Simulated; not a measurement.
## Ge, thickness series

Base system: Ge in the diamond structure (space group Fd-3m, No. 227).

```yaml
crystal:
  lattice:
    - [0.00000, 2.85003, 2.85003]
    - [2.85003, 0.00000, 2.85003]
    - [2.85003, 2.85003, 0.00000]
  atoms:
    - { symbol: Ge, position: [0.50000, 0.50000, 0.50000] }
    - { symbol: Ge, position: [0.75000, 0.75000, 0.75000] }
```

Free-standing slabs cut along (001), each layer one plane of atoms, with 15 Å of vacuum; in-plane cell relaxed, which lets the thinnest slabs leave the diamond structure.

All numbers come from PBE-D3(BJ), without spin-orbit coupling.

Candidates:
(a) 2 layers
(b) 1 layer
(c) 3 layers

Notes on the quantities. excess energy per area of both faces: slab less bulk energy over the relaxed cell's area; twice a surface energy only where the slab keeps the bulk's structure (uncertain by up to 0.03 J/m²).

Task: Order them by excess energy per area of both faces, lowest first.

Result: (a) 2 layers (1.98 J/m²), (b) 1 layer (2.10 J/m²), (c) 3 layers (2.77 J/m²)

The 1- and 2-layer slabs collapsed in plane, from 4.03 × 4.03 Å to 2.59 × 2.59 Å and 2.58 × 3.70 Å, into dense sheets that are no longer cuts of diamond-type Ge; the 3-layer slab kept its diamond-like bonding. Slab and bulk use different k-meshes, which limits the precision of the excess energy. Each relaxation kept the symmetry of its starting cell; stability was not tested. The base started in C2/m and relaxed to Fd-3m at this level.
